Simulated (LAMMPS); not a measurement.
Size series of Si (diamond structure), shape film (periodic in plane, nominally 12, 20 and 30 Å thick in the order of the rows), normal [111], heated in steps at 2.5e+12 K/s, fast enough to overshoot.

Computed with classical MD, pair style tersoff, file SiC_1994.tersoff; code LAMMPS.

```json
[
 {"atoms": "384", "melting temperature": "-"},
 {"atoms": "768", "melting temperature": "about 2910 K (steps of 51 K)"},
 {"atoms": "1152", "melting temperature": "about 2960 K (steps of 51 K)"}
]
```

Caution (row 384): this thinnest film loses its crystalline order gradually on heating, well before it is fully molten, so no sharp melting point is given for it.
